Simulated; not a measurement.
A computed series for SnSe: response to strain

Consider SnSe in the GeS type structure (space group Pnma, No. 62; a = 11.493 Å, b = 4.169 Å, c = 4.385 Å; layered, stacked along the Cartesian x axis). Axes: x, y, z lie along a, b, c of the conventional cell.

Strains are applied to the cell and any free atomic positions relax; under biaxial strain the out-of-plane vector relaxes too.

The values are results of PBE-D3(BJ) (PAW; 420 eV plane waves; no SOC), not measurements.

Notes on the quantities. pressure: mean of the normal stresses, compression positive; band gap: an upper bound: an edge found on the path is not a true extremum; the base alone.

```json
[
 {"change": "base", "pressure": "0.00 GPa", "volume per atom": "26.26 Å³", "band gap": "0.46 eV"},
 {"change": "biaxial strain +0.91 %, plane normal [001], relaxed out of plane", "pressure": "?", "volume per atom": "?", "band gap": "0.50 eV"},
 {"change": "biaxial strain +1.10 %, plane normal [001], relaxed out of plane", "pressure": "-0.40 GPa", "volume per atom": "26.51 Å³", "band gap": "0.49 eV"},
 {"change": "uniaxial strain ε_zz = +0.83 %", "pressure": "-0.26 GPa", "volume per atom": "26.48 Å³", "band gap": "0.46 eV"},
 {"change": "tensor shear ε_yz = +0.25 %", "pressure": "0.00 GPa", "volume per atom": "26.26 Å³", "band gap": "0.46 eV"}
]
```

Task: Complete the table.

Result: 
- biaxial strain +0.91 %, plane normal [001], relaxed out of plane, pressure: -0.33 GPa
- biaxial strain +0.91 %, plane normal [001], relaxed out of plane, volume per atom: 26.47 Å³

Stability against distortions was not tested. The program warned that a D3 coordination switch lies within reach, so dispersion energies are less smooth here.
